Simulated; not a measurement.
MoSi2 (C11b type), cell Si36Mo18, with the crystal as the starting point, held near 4 GPa [in the run: it stayed crystalline; mean temperature 299 K (target 300 K)]; MD at a mean temperature of 299 K and a mean pressure of 4.0 GPa, 2.5 ps sampled (in preparation the cell's angles were held), k-points: 2x2x2 mesh shifted by half a step, no spin polarisation or spin-orbit coupling.

Prepared at the same level. On the run's last frame a denser k-mesh moved the forces by 0.048 eV/Å rms, the static pressure by 0.12 GPa and the free energy by 3 meV/atom, which is about how far such values are converged. Warnings of the run: stress scf threshold loose, symmetry auto disabled.

### Question
Give the density; volume per atom; Si-Si-Si angle; first peak of g(Mo-Mo) at the level the program with PBE.

### Answer

density: 6.27 g/cm³
volume per atom: 13.4 Å³
Si-Si-Si angle: mean 102°, spread 22°, most frequent near 118°
first peak of g(Mo-Mo): 3.21 Å, height 9.8
